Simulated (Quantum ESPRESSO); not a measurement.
**Input and output of a self-consistent single point for In3SnAu12 (Pmm2, 16 atoms in the cell) (Quantum ESPRESSO)**

Method: LDA (PZ), GBRV 1.5 ultrasoft (LDA) pseudopotentials (plane waves; Quantum ESPRESSO 7.5).

The input file:

```fortran
&control
    calculation = 'scf',
    outdir = './work',
    pseudo_dir = './',
    tprnfor = .true.,
    tstress = .true.,
/
&system
    ibrav = 8,
    celldm(1) = 9.263021723,
    celldm(2) = 2.39569707331,
    celldm(3) = 1.09354152981,
    nat = 16,
    ntyp = 3,
    ecutwfc = 40,
    ecutrho = 320,
    occupations = 'smearing',
    smearing = 'fd',
    degauss = 0.0099958,
/
&electrons
    conv_thr = 1.0e-11,
/
ATOMIC_SPECIES
In   114.8180  in_lda_v1.4.uspp.F.UPF
Sn   118.7100  sn_lda_v1.4.uspp.F.UPF
Au   196.9666  au_lda_v1.uspp.F.UPF
ATOMIC_POSITIONS crystal
In    0.500000000    0.500000000    0.332460000
In    0.000000000    0.749280000    0.666380000
In    0.000000000    0.250720000    0.666380000
Sn    0.500000000    0.000000000    0.334200000
Au    0.000000000    0.000000000    0.673280000
Au    0.000000000    0.500000000    0.666820000
Au    0.500000000    0.747490000    0.332430000
Au    0.500000000    0.252510000    0.332430000
Au    0.500000000    0.625570000    0.833590000
Au    0.500000000    0.374430000    0.833590000
Au    0.500000000    0.127500000    0.834350000
Au    0.500000000    0.872500000    0.834350000
Au    0.000000000    0.623580000    0.164970000
Au    0.000000000    0.376420000    0.164970000
Au    0.000000000    0.125380000    0.164900000
Au    0.000000000    0.874620000    0.164900000
K_POINTS automatic
4 2 4  0 0 0
```

The program printed (abridged):

```
     G-vector sticks info
     --------------------
     sticks:   dense  smooth     PW     G-vecs:    dense   smooth      PW
     Sum        5243    2625    753               201371    71249   10997

     bravais-lattice index     =            8
     lattice parameter (alat)  =       9.2630  a.u.
     unit-cell volume          =    2082.2134 (a.u.)^3
     number of atoms/cell      =           16
     number of atomic types    =            3
     number of electrons       =       185.00
     number of Kohn-Sham states=          112
     kinetic-energy cutoff     =      40.0000  Ry
     charge density cutoff     =     320.0000  Ry
     scf convergence threshold =      1.0E-11
     mixing beta               =       0.7000
     number of iterations used =            8  plain     mixing
     Exchange-correlation= SLA  PZ   NOGX NOGC
                           (   1   1   0   0   0   0   0)

     crystal axes: (cart. coord. in units of alat)
               a(1) = (   1.000000   0.000000   0.000000 )
               a(2) = (   0.000000   2.395697   0.000000 )
               a(3) = (   0.000000   0.000000   1.093542 )

     reciprocal axes: (cart. coord. in units 2 pi/alat)
               b(1) = (  1.000000  0.000000  0.000000 )
               b(2) = (  0.000000  0.417415  0.000000 )
               b(3) = (  0.000000  0.000000  0.914460 )

     ./in_lda_v1.4.uspp.F.UPF
     Pseudo is Ultrasoft + core correction, Zval = 13.0
     Using radial grid of  889 points,  6 beta functions with:
     Q(r) pseudized with  6 coefficients,  rinner =    1.400   1.400   1.400
                                                       1.400   1.400

     ./sn_lda_v1.4.uspp.F.UPF
     Pseudo is Ultrasoft + core correction, Zval = 14.0
     Using radial grid of  891 points,  6 beta functions with:
     Q(r) pseudized with  8 coefficients,  rinner =    1.350   1.350   1.350
   [... lines left out ...]
         9        Au     tau(   9) = (   0.5000000   1.4986762   0.9115653  )
        10        Au     tau(  10) = (   0.5000000   0.8970209   0.9115653  )
        11        Au     tau(  11) = (   0.5000000   0.3054514   0.9123964  )
        12        Au     tau(  12) = (   0.5000000   2.0902457   0.9123964  )
        13        Au     tau(  13) = (   0.0000000   1.4939088   0.1804015  )
        14        Au     tau(  14) = (   0.0000000   0.9017883   0.1804015  )
        15        Au     tau(  15) = (   0.0000000   0.3003725   0.1803250  )
        16        Au     tau(  16) = (   0.0000000   2.0953246   0.1803250  )

     number of k points=    18  Fermi-Dirac smearing, width (Ry)=  0.0100
                       cart. coord. in units 2pi/alat
        k(    1) = (   0.0000000   0.0000000   0.0000000), wk =   0.0625000
        k(    2) = (   0.0000000   0.0000000   0.2286150), wk =   0.1250000
        k(    3) = (   0.0000000   0.0000000  -0.4572300), wk =   0.0625000
   [... 15 lines left out ...]

     Dense  grid:   201371 G-vectors     FFT dimensions: (  54, 128,  60)

     Smooth grid:    71249 G-vectors     FFT dimensions: (  40,  90,  45)

     Initial potential from superposition of free atoms

     starting charge     179.4989, renormalised to     185.0000
     Self-consistent Calculation

     iteration #  1     ecut=    40.00 Ry     beta= 0.70
     Davidson diagonalization with overlap
     ethr =  1.00E-02,  avg # of iterations =  2.3

     total energy              =   -1926.39870267 Ry
     estimated scf accuracy    <      15.72644459 Ry

     iteration #  2     ecut=    40.00 Ry     beta= 0.70
     Davidson diagonalization with overlap
     c_bands:  2 eigenvalues not converged
     c_bands:  2 eigenvalues not converged
     c_bands:  2 eigenvalues not converged
     c_bands:  2 eigenvalues not converged
     ethr =  8.50E-03,  avg # of iterations = 18.4

     total energy              =   -1832.79254645 Ry
     estimated scf accuracy    <    2120.33183864 Ry

     iteration #  3     ecut=    40.00 Ry     beta= 0.70
     Davidson diagonalization with overlap
     ethr =  8.50E-03,  avg # of iterations =  8.0

     total energy              =   -1935.47149580 Ry
     estimated scf accuracy    <      11.60872627 Ry

   [... 16 blocks of this kind left out ...]

     iteration # 20     ecut=    40.00 Ry     beta= 0.70
     Davidson diagonalization with overlap
     ethr =  1.29E-13,  avg # of iterations =  2.0

     total energy              =   -1937.30998651 Ry
     estimated scf accuracy    <          3.7E-11 Ry

     iteration # 21     ecut=    40.00 Ry     beta= 0.70
     Davidson diagonalization with overlap
     ethr =  1.00E-13,  avg # of iterations =  1.0
     End of self-consistent calculation

          k = 0.0000 0.0000 0.0000 (  8891 PWs)   bands (ev):

    -7.8578  -7.8534  -7.8498  -7.8491  -7.8422  -1.0705  -1.0527  -1.0364
    -1.0347  -1.0340  -1.0294  -1.0110  -1.0044  -0.9985  -0.9873  -0.9854
    -0.9824  -0.9821  -0.9774  -0.9744   3.3512   4.4914   4.8618   6.0861
     7.2478   7.2563   7.3003   7.4883   7.6280   7.8448   7.8569   7.9042
     7.9854   8.0263   8.0456   8.0514   8.1927   8.2331   8.3300   8.3440
     8.3941   8.4180   8.6047   8.6582   8.7263   8.7486   8.7673   8.8308
     8.9434   8.9439   8.9499   9.0048   9.0178   9.0247   9.0637   9.2477
     9.2604   9.3441   9.3490   9.4009   9.4132   9.5894   9.5992   9.6424
     9.6989   9.7896   9.7993   9.8555  10.1077  10.1178  10.2347  10.3159
    10.3238  10.3969  10.4578  10.5759  10.5777  10.6668  10.6811  10.6969
    10.6984  10.8456  10.9997  11.1608  11.4701  11.8333  12.2698  12.5753
    12.7420  12.7810  13.6001  13.7223  13.8377  14.2485  14.3204  14.3906
    14.4440  14.8316  15.7679  16.3424  16.5563  16.6512  16.9478  17.1878
    17.4234  17.5325  18.0284  18.2966  18.6983  18.8138  18.9015  18.9802

          k = 0.0000 0.0000 0.2286 (  8876 PWs)   bands (ev):

    -7.8573  -7.8531  -7.8504  -7.8497  -7.8422  -1.0691  -1.0496  -1.0420
    -1.0371  -1.0333  -1.0284  -1.0084  -1.0038  -0.9980  -0.9944  -0.9919
    -0.9819  -0.9816  -0.9781  -0.9741   3.6985   4.7796   5.1893   5.9434
     6.9064   7.0790   7.1409   7.5153   7.5365   7.6178   7.8344   7.8726
     7.8822   7.9593   8.0493   8.0810   8.1076   8.2301   8.2620   8.2622
     8.3906   8.4945   8.5107   8.5237   8.5334   8.6147   8.8894   8.9068
     8.9421   8.9958   9.0465   9.0483   9.0952   9.1307   9.1486   9.2429
     9.2500   9.2511   9.3278   9.4516   9.4783   9.5063   9.6232   9.6423
     9.6425   9.6797   9.8121   9.9994  10.0255  10.0635  10.1279  10.1896
    10.2533  10.2619  10.3017  10.5889  10.6350  10.6565  10.6567  10.6641
    10.7339  10.7821  11.0816  11.1265  11.1447  11.4937  11.5597  12.5444
    12.6808  13.2693  14.1402  14.2782  14.2840  14.4418  14.7451  14.9779
   [... lines left out ...]
     the Fermi energy is    13.5158 ev
!    total energy              =   -1937.30998651 Ry
   [... lines left out ...]
     atom    4 type  2   force =     0.00000000    0.00000000    0.00147178
     atom    5 type  3   force =     0.00000000    0.00000000    0.00583502
     atom    6 type  3   force =     0.00000000    0.00000000    0.00086166
     atom    7 type  3   force =     0.00000000   -0.00297221   -0.00195278
     atom    8 type  3   force =     0.00000000    0.00297221   -0.00195278
     atom    9 type  3   force =     0.00000000   -0.00010591    0.00076200
     atom   10 type  3   force =     0.00000000    0.00010591    0.00076200
     atom   11 type  3   force =     0.00000000    0.00162575    0.00005247
     atom   12 type  3   force =     0.00000000   -0.00162575    0.00005247
     atom   13 type  3   force =     0.00000000    0.00023654   -0.00058561
     atom   14 type  3   force =     0.00000000   -0.00023654   -0.00058561
     atom   15 type  3   force =     0.00000000    0.00147090   -0.00106719
     atom   16 type  3   force =     0.00000000   -0.00147090   -0.00106719

     Total force =     0.009949     Total SCF correction =     0.000011

          total   stress  (Ry/bohr**3)                   (kbar)     P=     -116.22
  -0.00079426   0.00000000   0.00000000         -116.84        0.00        0.00
   0.00000000  -0.00081032   0.00000000            0.00     -119.20        0.00
   0.00000000   0.00000000  -0.00076546            0.00        0.00     -112.60

   JOB DONE.
```

The run converged in 21 iterations.

The starting cell comes from a database of computed structures (which also holds hypothetical and non-ambient phases and stackings), without a prior relaxation at this level. Spin-orbit coupling is off. With a pressure of about -12 GPa the cell is away from its equilibrium volume at this level.

Cost on one core of a shared machine: roughly 20 min.
